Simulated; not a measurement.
Levels about the gap of amorphous Ge20S40 (60 atoms in a cell of 1635 Å³, 2.78 g/cm³; zone centre alone, so wide bands show as single levels with stretches between that a denser mesh fills), at the geometry that PBE relaxed, where it gives 0.9 GPa on a denser mesh. The participation number counts the atoms over which a state spreads; weights are charges in smoothed Voronoi cells. The levels come from a single point, so bond lengths are those of that geometry. Method of the levels: PBE, scalar-relativistic without spin-orbit coupling. Sampling: the zone centre alone; Fermi-Dirac width 0.05 eV; no spin polarisation. At PBE the levels at the filled edge of the gap are localised (band-tail or defect states), and the nearest spread-out levels lie 1.5 eV apart at the zone centre.

It comes from a melt-quench run on a machine-learned potential (CHGNet), relaxed afterwards by DFT. The hot cell started wider than the set density and was brought back towards it in steps. It is the lowest in DFT energy of 4 quenches. It is a model cell: composition and starting density were chosen by hand, and all elements were melted together. No dispersion term was used. Its density started from a set value of 2.78 and ended at 2.78 g/cm³. The simulated quench (nominally 86 K/ps over its main leg) is rapid and tends to freeze in more defects than a deposited or slowly cooled glass has. Values belong to this one cell and scatter from quench to quench. The volume was held where the preparation left it and the shape relaxed, at a PBE pressure of 0.9 GPa. Stress components on the final sampling reach 1.1 GPa. Cycles of charging lowered its energy after that relaxation.

```csv
"E - E(highest filled), eV",filling,participation number,largest on,weight S,weight Ge
-1.01,filled,12.0,"S, 2 neighbours",0.91,0.09
-0.94,filled,21.8,"S, 2 neighbours",0.88,0.12
-0.87,filled,15.9,"S, 2 neighbours",0.90,0.10
-0.67,filled,21.9,"S, 2 neighbours",0.76,0.24
-0.57,filled,16.3,"Ge, 2 neighbours",0.74,0.26
-0.52,filled,14.2,"Ge, 4 neighbours",0.73,0.27
0.00,filled,7.3,"S, 2 neighbours",0.76,0.24
0.96,empty,27.7,"S, 2 neighbours",0.69,0.31
1.03,empty,27.5,"S, 2 neighbours",0.65,0.35
1.09,empty,29.5,"Ge, 4 neighbours",0.64,0.36
1.17,empty,31.3,"Ge, 4 neighbours",0.66,0.34
1.36,empty,29.9,"S, 2 neighbours",0.70,0.30
1.42,empty,30.5,"S, 2 neighbours",0.66,0.34
1.45,empty,30.7,"Ge, 4 neighbours",0.66,0.34
```

Most localised among these is the filled level at +0.00 eV, on a S atom, which has 2 neighbours (S 2.07 Å, Ge 2.40 Å).
